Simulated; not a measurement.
The reference is a 16-atom supercell of InCuS2 in the chalcopyrite structure (space group I-42d, No. 122) at its relaxed geometry.

```yaml
crystal:
  lattice:
    - [-5.57701, 5.57701, 0.00000]
    - [2.78850, 2.78850, 5.61719]
    - [2.78850, 2.78850, -5.61719]
  atoms:
    - { symbol: Cu, position: [0.25000, 0.50000, 0.00000] }
    - { symbol: Cu, position: [0.75000, 0.00000, 0.50000] }
    - { symbol: Cu, position: [0.00000, 0.00000, 0.00000] }
    - { symbol: Cu, position: [0.50000, 0.50000, 0.50000] }
    - { symbol: In, position: [0.75000, 0.50000, 0.00000] }
    - { symbol: In, position: [0.25000, 0.00000, 0.50000] }
    - { symbol: In, position: [0.00000, 0.50000, 0.50000] }
    - { symbol: In, position: [0.50000, 0.00000, 0.00000] }
    - { symbol: S, position: [0.98502, 0.11002, 0.36002] }
    - { symbol: S, position: [0.48502, 0.61002, 0.86002] }
    - { symbol: S, position: [0.01498, 0.63998, 0.88998] }
    - { symbol: S, position: [0.51498, 0.13998, 0.38998] }
    - { symbol: S, position: [0.73502, 0.63998, 0.38998] }
    - { symbol: S, position: [0.23502, 0.13998, 0.88998] }
    - { symbol: S, position: [0.26498, 0.61002, 0.36002] }
    - { symbol: S, position: [0.76498, 0.11002, 0.86002] }
```

Level of theory: PBE (plane waves to 420 eV, PAW, no spin-orbit coupling).

For the base:

The mean distance from the defect site to its nearest host atoms is 2.52 Å. The pressure is 0.0 GPa.

One thing is altered: one In atom is replaced by Fe, atoms relaxed at fixed cell, starting from a slightly rattled geometry.

Q: Estimate the effect on the mean distance from the defect site to its nearest host atoms.

A: The mean distance from the defect site to its nearest host atoms decreases by 0.17 Å, from 2.52 Å to 2.35 Å.

Q: Predict the new pressure.

A: The pressure goes from zero to -2.6 GPa.

Other magnetic orders, which the real material may have, were not ruled out. In so small a cell the defect repeats every few ångströms: this is an ordered compound, not a dilute defect. A case with no gap was solved on a k-mesh chosen for an insulator, which is coarse for it. Spin-polarised in the final run: Fe on a In site; the other runs are not. Gaps under 0.05 eV, about the width of the smearing, are given as zero. The defect cell is spin-polarised and ends with 4.6 μB, a fractional moment that hangs on the mesh and smearing.

The program is a quantum-chemistry and plane-wave code.
